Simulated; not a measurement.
Zn(O,Se): Zn8O7Se

A 16-atom cell of Zn(O,Se) started in the wurtzite structure, site fractions O 0.875, Se 0.125, short-range order -0.14 among the nearest mixed sites (0 is random, a negative value favours unlike neighbours), space group Pm at the end.

The mixing enthalpy is taken against the end members in the wurtzite type (which need not be the stable form of ZnSe), relaxed in the same cell and mesh.

The numbers are results of PBE (plane waves to 420 eV, PAW), not measurements. Scalar-relativistic, without spin–orbit coupling; PBE gaps are too small against experiment. Its k-point mesh 3×4×4, Fermi–Dirac width 0.01 eV.

The volume per atom is 13.39 Å³ and the O–Zn bonds (within 1.22 times the sum of covalent radii) is 2.020 Å on average, from 1.973 to 2.071 (28). The Se–Zn bonds (within 1.22 times the sum of covalent radii) comes out as 2.400 Å on average, from 2.374 to 2.448 (4) and the mixing enthalpy per site of the mixed sublattice comes out as 116 meV. The departure of the mean lattice parameter from Vegard's line is -0.2 % and the PBE gap over the mesh and listed points off it is 0.56 eV.

```xyz
16
Lattice="6.7574 0.0000 0.0000 0.0000 5.8306 -0.0126 0.0000 -0.0117 5.4369" Properties=species:S:1:pos:R:3 pbc="T T T"
Zn     0.0000     2.0305     0.0517
Zn     3.3787     1.5815     0.0510
Zn     1.4534     4.9944     0.0622
Zn     5.3040     4.9944     0.0622
Zn     1.6653     0.9780     2.7588
Zn     5.0920     0.9780     2.7588
Zn     3.3787     3.8720     2.2579
Zn     0.0000     3.8813     2.7501
O      0.0000     1.9635     2.0843
O      3.3787     1.8126     2.0417
O      1.6107     4.8984     2.0446
O      5.1467     4.8984     2.0446
O      1.5895     0.9829     4.7836
O      5.1679     0.9829     4.7836
Se     3.3787     3.8434     4.7054
O      0.0000     3.8709     4.7604
```
